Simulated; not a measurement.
**Unnamed-code run on Ba4As2O (I4/mmm, 7 atoms in the cell): self-consistent single point**

Computed with LDA (PW92), PAW files made with PBE (plane waves; the unnamed code).

Input as run:

Unnamed-code input:
```yaml
# Ba4As2O
crystal:
  lattice:
    - [-2.542546, 2.542546, 8.506400]
    - [2.542546, -2.542546, 8.506400]
    - [2.542546, 2.542546, -8.506400]
  atoms:
    - { symbol: Ba, position: [0.675390, 0.675390, 0.000000] }
    - { symbol: Ba, position: [0.324610, 0.324610, 0.000000] }
    - { symbol: Ba, position: [0.500000, 0.000000, 0.500000] }
    - { symbol: Ba, position: [0.000000, 0.500000, 0.500000] }
    - { symbol: As, position: [0.864380, 0.864380, 0.000000] }
    - { symbol: As, position: [0.135620, 0.135620, 0.000000] }
    - { symbol: O, position: [0.500000, 0.500000, 0.000000] }
basis:
  ecutwfc: 420.0
kpoints:
  mp_grid:
    grid: [4, 4, 4]
hamiltonian:
  xc: lda
  pseudopotentials:
    paw: { folder: ./paw }
    kind: paw
scf:
  occupations:
    method: fixed
output:
  forces: true
  eigenvalues: true
  stress: true
```

The program printed (abridged):

```
basis.fft_grid_basis auto: the FFT boxes are laid along the combinations [[1, 0, 1], [0, 1, 1], [0, 0, 1]] of the cell's own vectors, 5.085, 5.085 and 9.235 Å …
Pseudopotentials: kind: paw
Pseudopotential: Ba, paw, valence charge 10
Pseudopotential: As, paw, valence charge 15
Pseudopotential: O, paw, valence charge 6
Crystal: 7 atoms, lattice volume = 219.960 Å³
Basis set: ecut = 420 eV, 4277 PW (Γ), FFT grids on a1+a3, a2+a3, a3
Bands: 46, of which v1, the nominal top of the filled ones, is band 38 counted from 1 (37 counted from 0)
Symmetry: 16 space group operations
Space group: I4/mmm (ITA 139), of the structure as read, at distance tolerance 6.0e-5 Å
k-points: 13 of 64
PAW frozen core: Ba, regenerated for the run's functional, and the local potential with it
PAW frozen core: As, regenerated for the run's functional, and the local potential with it
PAW frozen core: O, regenerated for the run's functional, and the local potential with it
Initial density: superposition of atomic densities (chi_scale 0.1, normalization cell, long waves kept (reshape's long-wave potential 0.15 eV rms))
Initial wavefunctions: pseudopotential atomic-orbital guess
Eigensolver: davidson
Functional: x = slater, c = lda
SCF iter   1: F=—  HF=-33233.153632 eV  |F-HF|=—  |Δ(HF+E_count)|=         —  Δρ=8.18e-2  dr2=1.66e1  ethr=3.10e-3  ⟨swp⟩=5.3  Hψ=2311  notcnv=0  defer=62
all-band conjugate gradients solve this SCF's bands
WARN: iter 1: σ=0 fill of 38 bands saw a band overlap (occupied 8.7816 eV > unoccupied 8.7471 eV) — on an unconverged iterate often a transient of an (band_overlap_at_count)
preconditioner: auto → Resta (q_TF=auto, 2.285 Å⁻¹)
SCF iter   2: F=—  HF=-33231.222834 eV  |F-HF|=—  |Δ(HF+E_count)|=    1.93e0  Δρ=5.42e-2  dr2=5.49e0  ethr=3.10e-3  ⟨swp⟩=3.4  Hψ=1491  notcnv=0  defer=53
SCF iter   3: F=—  HF=-33230.091677 eV  |F-HF|=—  |Δ(HF+E_count)|=    1.13e0  Δρ=1.40e-2  dr2=4.75e-1  ethr=3.10e-3  ⟨swp⟩=2.2  Hψ=1054  notcnv=0  defer=58
SCF iter   4: F=—  HF=-33229.993771 eV  |F-HF|=—  |Δ(HF+E_count)|=   9.79e-2  Δρ=5.68e-3  dr2=9.31e-2  ethr=6.25e-4  ⟨swp⟩=2.5  Hψ=1219  notcnv=0  defer=75
SCF iter   5: F=—  HF=-33229.978024 eV  |F-HF|=—  |Δ(HF+E_count)|=   1.57e-2  Δρ=1.14e-3  dr2=4.86e-3  ethr=1.23e-4  ⟨swp⟩=2.6  Hψ=1047  notcnv=0  defer=78
SCF iter   6: F=—  HF=-33229.977488 eV  |F-HF|=—  |Δ(HF+E_count)|=   5.36e-4  Δρ=3.98e-4  dr2=4.40e-4  ethr=6.40e-6  ⟨swp⟩=2.1  Hψ=1223  notcnv=0  defer=79
SCF iter   7: F=—  HF=-33229.977373 eV  |F-HF|=—  |Δ(HF+E_count)|=   1.15e-4  Δρ=1.62e-4  dr2=8.91e-5  ethr=5.79e-7  ⟨swp⟩=2.4  Hψ=1091  notcnv=0  defer=61
SCF iter   8: F=—  HF=-33229.977456 eV  |F-HF|=—  |Δ(HF+E_count)|=   8.26e-5  Δρ=3.70e-5  dr2=7.91e-6  ethr=1.17e-7  ⟨swp⟩=2.0  Hψ=1067  notcnv=0  defer=37
SCF iter   9: F=—  HF=-33229.977457 eV  |F-HF|=—  |Δ(HF+E_count)|=   1.22e-6  Δρ=1.25e-5  dr2=4.19e-7  ethr=1.04e-8  ⟨swp⟩=2.0  Hψ=689  notcnv=0  defer=37
SCF iter  10: F=-33229.977457 eV  HF=-33229.977457 eV  |F-HF|=1.08e-8  |Δ(HF+E_count)|=   9.98e-8  Δρ=2.69e-6  dr2=1.80e-8  ethr=1.32e-10  ⟨swp⟩=15.1  Hψ=3271  notcnv=0
SCF 1 converged in 10 iterations: F = -33229.977457 eV  dr2 = 1.80e-8
SCF converged after 10 iterations
Free energy (F): -33229.977457 eV
Harris-Foulkes:  -33229.977457 eV  (|F-HF|=1.08e-8)
Internal energy: -33229.977457 eV  (E = F + TS)
E sigma→0 (E₀):  -33229.977457 eV
Fermi energy:    8.213114 eV
--- Per-component energies (eV) ---
  E_band       = -673.823091
  E_kinetic    = 1004.644237
  E_local      = -6486.208985  (includes V_loc(G=0)·N_el)
  E_nonlocal   = -339.114294
  E_hartree    = 3180.715746
  E_xc         = -999.392617
  E_vxc        = -755.887452  (∫ρ·V_xc dr)
  E_paw        = -24126.324486  (= ΣΔE_a)
  E_vpaw       = -458.690392  (= ΣTr[D̂ρ^β])
  E_aug_tail   = 0.000743  (compensation charges beyond the density's cutoff)
  E_ewald      = -5469.675260
  E_core_change = 5.377459  (= ΣΔE_core)
  E_smearing   = -0.000000  (= −TS)
  E_closure    = 0.000000  (closes the sum)
  Σ components = -33229.977457   (vs F -33229.977457, Δ=0.00e0)
--- Forces (eV/Å), atoms counted from 1 ---
  atom   1  Ba     0.00000000     0.00000000    -0.05708677
  atom   2  Ba     0.00000000    -0.00000000     0.05708677
  atom   3  Ba     0.00000000     0.00000000     0.00000000
  atom   4  Ba     0.00000000     0.00000000     0.00000000
  atom   5  As     0.00000000     0.00000000     0.00377853
  atom   6  As    -0.00000000     0.00000000    -0.00377853
  atom   7  O      0.00000000     0.00000000     0.00000000
  max |Σ_I F_I| component: 8.67e-18 eV/Å
--- Stress (GPa, compression-positive) ---
       -1.005499       0.000000       0.000000
        0.000000      -1.005499      -0.000000
       -0.000000      -0.000000      -0.945948
  P = ⅓ Tr σ = -0.9856 GPa (-9.856 kbar)
  The stress holds the Pulay correction. Without it, at fixed plane waves, as pw.x and ABINIT print it: P = -1.0527 GPa
--- Band table (eV; the first three rows and the last of 13) ---
  k-point 0: bands = ["-25.6707", "-25.6707", "-25.6698", "-25.6697", "-25.6490", "-25.6490", "-25.6490", "-25.6490", "-25.6429", "-25.6429", "-19.5926", "-19.5480", "-19.0509", "-18.6646", "-8.6577", "-5.1489", "-5.0859", "-5.0859", "-4.7775", [...]
  k-point 1: bands = ["-25.6708", "-25.6708", "-25.6697", "-25.6697", "-25.6490", "-25.6490", "-25.6490", "-25.6490", "-25.6429", "-25.6429", "-19.5759", "-19.5537", "-18.9508", "-18.7560", "-9.1733", "-5.1038", "-4.9399", "-4.8878", "-4.7456", [...]
  k-point 2: bands = ["-25.6708", "-25.6708", "-25.6697", "-25.6697", "-25.6491", "-25.6491", "-25.6490", "-25.6490", "-25.6429", "-25.6428", "-19.5605", "-19.5594", "-18.8442", "-18.8442", "-9.6070", "-5.1909", "-4.9938", "-4.8805", "-4.8291", [...]
  k-point 12: bands = ["-25.6707", "-25.6707", "-25.6698", "-25.6697", "-25.6490", "-25.6490", "-25.6490", "-25.6490", "-25.6430", "-25.6428", "-19.5821", "-19.5592", "-19.0503", "-18.6646", "-8.6560", "-5.1262", "-5.1156", "-5.1156", "-4.6667", [...]
```

The run converged in 10 iterations.

The starting cell comes from a database of computed structures (which also holds hypothetical and non-ambient phases and stackings), without a prior relaxation at this level. Its lattice was rescaled by a random factor within 2.5 % of one. The unnamed code's pressure includes its estimate of the finite-basis (Pulay) stress.
